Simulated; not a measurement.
**A computed series for Se: response to strain**

The parent structure is Se (space group P3_121, No. 152; a = 4.529 Å, c = 5.042 Å; made of chains). Axes: x lies along a and z along c of the hexagonal cell.

Strains are applied to the cell and any free atomic positions relax; under biaxial strain the out-of-plane vector relaxes too; under stress the whole cell relaxes.

Levels (PAW, earlier PAW set): PBE (420 eV, without spin-orbit coupling); r2SCAN (500 eV, no SOC).

The base cell above is that of PBE; each level relaxes its own structures.

```json
[
 {"case": "biaxial strain −3.27 %, plane normal [001], relaxed out of plane", "band gap, PBE": "0.85 eV", "band gap, r2SCAN": "1.10 eV"},
 {"case": "biaxial strain −2.46 %, plane normal [001], relaxed out of plane", "band gap, PBE": "0.90 eV", "band gap, r2SCAN": "[?]"},
 {"case": "biaxial strain +0.86 %, plane normal [001], relaxed out of plane", "band gap, PBE": "1.08 eV", "band gap, r2SCAN": "[?]"},
 {"case": "biaxial strain +3.29 %, plane normal [001], relaxed out of plane", "band gap, PBE": "1.21 eV", "band gap, r2SCAN": "[?]"},
 {"case": "isotropic strain −1.02 %", "band gap, PBE": "1.07 eV", "band gap, r2SCAN": "1.38 eV"},
 {"case": "isotropic strain +0.66 %", "band gap, PBE": "1.01 eV", "band gap, r2SCAN": "1.30 eV"},
 {"case": "isotropic strain +4.46 %", "band gap, PBE": "0.79 eV", "band gap, r2SCAN": "[?]"},
 {"case": "uniaxial strain ε_xx = +0.59 %", "band gap, PBE": "1.04 eV", "band gap, r2SCAN": "[?]"},
 {"case": "uniaxial strain ε_yy = +1.20 %", "band gap, PBE": "1.06 eV", "band gap, r2SCAN": "[?]"},
 {"case": "uniaxial stress, 8 GPa tension along z", "band gap, PBE": "zero", "band gap, r2SCAN": "zero"}
]
```

Task: What belongs in the blanks?

Result: 
- biaxial strain −2.46 %, plane normal [001], relaxed out of plane, band gap, r2SCAN: 1.16 eV
- biaxial strain +0.86 %, plane normal [001], relaxed out of plane, band gap, r2SCAN: 1.39 eV
- biaxial strain +3.29 %, plane normal [001], relaxed out of plane, band gap, r2SCAN: 1.54 eV
- isotropic strain +4.46 %, band gap, r2SCAN: 1.04 eV
- uniaxial strain ε_xx = +0.59 %, band gap, r2SCAN: 1.34 eV
- uniaxial strain ε_yy = +1.20 %, band gap, r2SCAN: 1.35 eV

The two levels differ by at most about 0.33 eV. Near ties aside, they put the cases in the same order.

A case with no gap was solved on a k-mesh chosen for an insulator, which is coarse for it. Beyond what the load breaks, stability against distortions was not tested. No dispersion term is included, though the crystal is made of layers, chains or molecules, so its spacings can come out too wide. A zero or small gap of Se under uniaxial stress, 8 GPa tension along z can be the functional's error rather than a property of the material.
